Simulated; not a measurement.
Start from Mg2Ge in the anti-fluorite structure (space group Fm-3m, No. 225; a = 6.367 Å).

One thing is altered: cell and atoms relaxed at a pressure of 0.7 GPa.

Calculations: r2SCAN (PAW; 500 eV plane waves; no spin-orbit coupling).

Base, band edges from the VBM (valence, conduction): X -2.09, 0.44; W -2.76, 3.12; L -0.76, 1.56; Γ 0.00, 1.67; K -1.74, 1.08; U -1.74, 1.08 eV.

Problem. Give the band edges at the high-symmetry points of the new zone, measured from its valence-band maximum.

Solution. 
```json
[
 {"point": "Γ", "valence edge (eV)": "0.00", "conduction edge (eV)": "1.74"},
 {"point": "X", "valence edge (eV)": "-2.10", "conduction edge (eV)": "0.43"},
 {"point": "U", "valence edge (eV)": "-1.75", "conduction edge (eV)": "1.09"},
 {"point": "K", "valence edge (eV)": "-1.75", "conduction edge (eV)": "1.09"},
 {"point": "L", "valence edge (eV)": "-0.77", "conduction edge (eV)": "1.62"},
 {"point": "W", "valence edge (eV)": "-2.79", "conduction edge (eV)": "3.13"}
]
```

The gap is 0.43 eV, indirect, Γ → X.

Load acts through the strain it causes; cell and atoms are relaxed under it. Whether these cells are dynamically stable was not tested.
